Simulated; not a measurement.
H on the (111) surface of germanium (2x2 Ge adatom at T4; a constructed slab, bottom: 4 H on 4 bottom sites), one in a cell of 57 Å²: adsorption energies (eV for each) against ½ H2(g) (plane waves, PAW). Structures relaxed with PBE; the other functionals are single points on them, with slab and gas at the same level. No dispersion, zero-point or thermal terms. Rows are starts at which the adsorbate stayed; left out, since it moved away, changed or didn't bind there, or the run didn't converge: bridge Ge-Ge (span 4.7 Å); over Ge at depth 1.5 Å.

Model: 38-atom slab, 13.7 Å thick at the start with caps and adatoms under the adsorbate (thin: gaps and levels are the slab's own), 3x3x1 mesh, Fermi-Dirac 0.01 eV, dipole correction, 20 atoms held, the rest relaxed; each run with such symmetry as its start has; spin-polarised, no spin-orbit, no U, no dispersion correction.

```json
[
 {"site": "top Ge", "PBE": "0.32", "RPBE": "0.34", "r2SCAN": "?"},
 {"site": "top Ge #2", "PBE": "-0.29", "RPBE": "-0.22", "r2SCAN": "?"}
]
```

Question: Some entries are withheld; supply them.

Answer: 
- top Ge, r2SCAN: 0.36
- top Ge #2, r2SCAN: -0.50

RPBE moves the energies by 0.05 eV on average against PBE and puts 'top Ge #2' lowest, as PBE does. r2SCAN moves the energies by -0.09 eV on average against PBE and puts 'top Ge #2' lowest, as PBE does.

The program is an electronic-structure code.
